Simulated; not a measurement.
Consider GaN in the zinc blende structure (space group F-43m, No. 216; a = 4.549 Å). Axes: x, y, z lie along the cube axes.

Modification: biaxial strain +0.59 %, plane normal [001], relaxed out of plane (Cartesian); in-plane vectors clamped, the third vector and the atoms free.

Levels (PAW, earlier PAW set): PBE (420 eV, no spin-orbit coupling); r2SCAN (500 eV, no spin-orbit coupling); HSE06 (420 eV, without spin-orbit coupling); PBE+SOC (420 eV, spin-orbit coupling included); HSE06+SOC (420 eV, with spin-orbit coupling).

One geometry, relaxed with PBE, under each level:

The valence-band top lists the three highest levels at Γ (Kramers pairs under SOC), from the VBM.

```tsv
level	band gap	lowest conduction level above the VBM at special points	valence-band top at Γ	electron mass	hole mass	pressure
PBE	1.47 eV	Γ 1.47 eV; M 3.26 eV; X 3.33 eV; N 4.37 eV	0.00, -0.05, -0.05 eV	0.14 mₑ (at Γ)	0.14 mₑ out of plane, 0.89 mₑ in plane (at Γ)	-0.96 GPa
r2SCAN	1.87 eV	Γ 1.87 eV; M 3.67 eV; X 3.74 eV; N 4.90 eV	–	0.15 mₑ (at Γ)	0.16 mₑ out of plane, 0.87 mₑ in plane (at Γ)	-7.07 GPa
HSE06	(withheld)	(withheld)	–	–	–	–
PBE+SOC	1.47 eV	Γ 1.47 eV; M 3.26 eV; X 3.33 eV; N 4.37 eV	0.00, -0.05, -0.06 eV	0.14 mₑ (at Γ)	0.14 mₑ out of plane, 0.87 mₑ in plane (at Γ)	-0.98 GPa
HSE06+SOC	(withheld)	(withheld)	(withheld)	–	–	–
```

Task: Give the withheld HSE06 and HSE06+SOC results.

Result: 
- HSE06, band gap: 2.67 eV
- HSE06, lowest conduction level above the VBM at special points: Γ 2.67 eV; M 4.34 eV; X 4.41 eV
- HSE06+SOC, band gap: 2.67 eV
- HSE06+SOC, lowest conduction level above the VBM at special points: Γ 2.67 eV; M 4.34 eV; X 4.41 eV
- HSE06+SOC, valence-band top at Γ: 0.00, -0.05, -0.06 eV

Single points use the geometry relaxed with PBE. Their cutoffs differ, which shifts pressures a little. The spin-orbit shifts are approximate. Masses are band curvatures over ±0.01 Å⁻¹ around the edge. No phonon test of stability was made. This is not the structure that GaN has at room temperature and ambient pressure. k-point labels follow each cell's own Brillouin zone.
